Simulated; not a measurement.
We consider cubic perovskite RbZnF₃, described by LDA (plane waves, PAW).

Numerical settings: plane-wave cutoff 520 eV, 8×8×8 k mesh, Fermi–Dirac smearing 0.01 eV, scalar-relativistic PAW data made under PBE.

Computed points:

```json
[
 {"V (Å³/atom)": "12.276", "E − E_lowest (meV/atom)": "15.96", "P (GPa)": "6.87"},
 {"V (Å³/atom)": "12.537", "E − E_lowest (meV/atom)": "6.86", "P (GPa)": "4.33"},
 {"V (Å³/atom)": "12.798", "E − E_lowest (meV/atom)": "1.69", "P (GPa)": "2.06"},
 {"V (Å³/atom)": "13.059", "E − E_lowest (meV/atom)": "0.00", "P (GPa)": "0.05"},
 {"V (Å³/atom)": "13.321", "E − E_lowest (meV/atom)": "1.42", "P (GPa)": "-1.75"},
 {"V (Å³/atom)": "13.582", "E − E_lowest (meV/atom)": "5.60", "P (GPa)": "-3.35"},
 {"V (Å³/atom)": "13.843", "E − E_lowest (meV/atom)": "12.24", "P (GPa)": "-4.77"}
]
```

Q: What bulk modulus B0 and pressure derivative B′ does a third-order Birch–Murnaghan fit give?

A: V0 = 13.066 Å³/atom, B0 = 94.9 GPa, B′ = 4.8 (fit to the energies at full precision).

Measured, for comparison: equilibrium volume per atom 14.01 Å³/atom (temperature not stated, not corrected to a static lattice; as tabulated in Moreira and Dias (2007), arXiv:cond-mat/0703451). Computed (rounded) less measured: equilibrium volume per atom -6.7 %.

Note: the volume lies 7 % below that of the published cell.

The computed numbers hold no vibrational or temperature effects.

The program is an electronic-structure code.
